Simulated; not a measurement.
Base system: CsSnI₃ in the cubic perovskite structure (space group Pm-3m, No. 221; a = 6.130 Å).

It is then changed as follows: every Cs is replaced by La; the structure is relaxed again.

Levels (PAW, earlier PAW set): PBEsol (420 eV, scalar-relativistic without spin-orbit coupling); r2SCAN (500 eV, without spin-orbit coupling).

The geometry is relaxed with PBEsol.

PBEsol largest site moment: 1.04 μB
PBEsol pressure: 0.0 GPa
PBEsol magnetic state: ferromagnetic

With r2SCAN at the same geometry, the largest site moment goes up by 0.15 μB to 1.19 μB; the pressure goes from zero to 1.7 GPa; the magnetic state stays ferromagnetic.

The magnetic state is the one reached from the starting moments; the real material's order can differ, and small cells can't hold many antiferromagnetic ones. Single points use the geometry relaxed with PBEsol. Their cutoffs differ, which shifts pressures a little. Whether these cells are dynamically stable was not tested. As relaxed here, LaSnI3 is a hypothetical phase, not in the database extracts checked. Many cubic perovskites are stable only at high temperature; tilts and polar distortions were not tested.
